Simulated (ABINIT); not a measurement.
**A short convergence ladder for Al (Fm-3m, 1 atom in the cell)**

```
CELL_PARAMETERS angstrom
      0.00000     2.03107     2.03107
      2.03107     0.00000     2.03107
      2.03107     2.03107     0.00000
ATOMIC_POSITIONS crystal
  Al 0.00000 0.00000 0.00000
```

Base method: PBEsol, norm-conserving pseudopotentials (PseudoDojo nc-sr-04 PBEsol standard) (plane waves; ABINIT).

Base settings: pseudos = [Al.upf]; ecut = 20 Ha; ixc = -116133; occopt = 7; tsmear = 0.00367493 Ha; ngkpt = 14 14 14; nshiftk = 1; shiftk = 0 0 0; potentials = PseudoDojo nc-sr-04 PBEsol standard; nband = 7.

The count of work is k-points × plane waves × bands × iterations; it is no time. Core times come from one kind of shared machine, to one figure; runs under 30 s give none.

**The size of a vacancy's supercell**

On Al (Fm-3m, 2 atoms in the cell), and larger cells.

Steps: 2 x 1 x 1 supercell, one Al atom taken out, nothing relaxed; 2 x 2 x 1 supercell, one Al atom taken out, nothing relaxed; and so on, with the mesh thinned in proportion.

Only quantities that move along the ladder and can be compared are tabulated.

| atoms | unrelaxed vacancy energy (eV) | count of work / last | core time / last (rough) |
|---|---|---|---|
| 2 | 0.853 | 0.058 | – |
| 4 | 1.018 | 0.16 | 0.10 |
| 8 | 0.825 | 0.078 | 0.06 |
| 12 | 0.878 | 0.59 | 0.5 |
| 18 | 0.866 | 1.0 | 1 |

Smallest size that holds the unrelaxed vacancy energy within 0.05 eV of the last step, with all finer ones: 8, at 0.078 of the last step's count of work and about 0.06 of the last step's time; the step before is off by 0.15 eV.

On the base run: the starting cell has typed, rounded lattice constants, without a prior relaxation at this level. Its lattice was rescaled by up to half a per cent. In the base run, with a pressure of about -3 GPa the cell is away from its equilibrium volume at this level.

Left out of this page: 1 run of the series failed or unconverged.
